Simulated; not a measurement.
**Cost and accuracy: intrinsic stacking-fault energy of Au 3C with intrinsic stacking, 8 layers, by k-point mesh**

Single points on one relaxed geometry. Cost is the processor time of all runs that the value needs, as a ratio to the cheapest row; the runs were made on one class of machine, shared with other work, so the ratios are rough and given to one figure. Meshes are listed for each cell used.

The numbers are results of PBE (plane waves to 420 eV, PAW), not measurements. Scalar-relativistic, without spin–orbit coupling.

Settings tried: 9×9×5, 9×9×2, width 0.1 eV; 9×9×5, 9×9×2, width 0.2 eV; 9×9×5, 9×9×2, width 0.05 eV; 12×12×7, 12×12×3, width 0.05 eV; 12×12×7, 12×12×3, width 0.1 eV; 12×12×7, 12×12×3, width 0.2 eV; 15×15×9, 15×15×3, width 0.1 eV; 15×15×9, 15×15×3, width 0.2 eV; 15×15×9, 15×15×3, width 0.05 eV; 21×21×12, 21×21×5, width 0.1 eV; 21×21×12, 21×21×5, width 0.05 eV; 21×21×12, 21×21×5, width 0.2 eV; 27×27×16, 27×27×6, width 0.05 eV; 27×27×16, 27×27×6, width 0.1 eV; 27×27×16, 27×27×6, width 0.2 eV; 33×33×20, 33×33×7, width 0.2 eV; 33×33×20, 33×33×7, width 0.05 eV; 33×33×20, 33×33×7, width 0.1 eV. The reference row is 33×33×20, 33×33×7, width 0.1 eV, with 29 mJ/m².

### Question
Estimate the value and relative cost of each setting, and say which suffices for 5 mJ/m².

### Answer
```tsv
setting	relative cost	intrinsic stacking-fault energy (mJ/m²)
9×9×5, 9×9×2, width 0.1 eV	1	-28
9×9×5, 9×9×2, width 0.2 eV	1	-21
9×9×5, 9×9×2, width 0.05 eV	1	-28
12×12×7, 12×12×3, width 0.05 eV	2	47
12×12×7, 12×12×3, width 0.1 eV	2	46
12×12×7, 12×12×3, width 0.2 eV	2	40
15×15×9, 15×15×3, width 0.1 eV	3	8
15×15×9, 15×15×3, width 0.2 eV	3	19
15×15×9, 15×15×3, width 0.05 eV	3	5
21×21×12, 21×21×5, width 0.1 eV	8	22
21×21×12, 21×21×5, width 0.05 eV	8	19
21×21×12, 21×21×5, width 0.2 eV	8	26
27×27×16, 27×27×6, width 0.05 eV	20	29
27×27×16, 27×27×6, width 0.1 eV	20	29
27×27×16, 27×27×6, width 0.2 eV	20	28
33×33×20, 33×33×7, width 0.2 eV	20	28
33×33×20, 33×33×7, width 0.05 eV	30	29
33×33×20, 33×33×7, width 0.1 eV	30	29
```

Every row stays within 5 mJ/m² of the reference from 21×21×12, 21×21×5, width 0.2 eV on (miss -3 mJ/m²), at a relative cost of 8 against 30. With nothing dearer than 15×15×9, 15×15×3, width 0.05 eV allowed, 15×15×9, 15×15×3, width 0.2 eV comes closest, missing by -10 mJ/m².
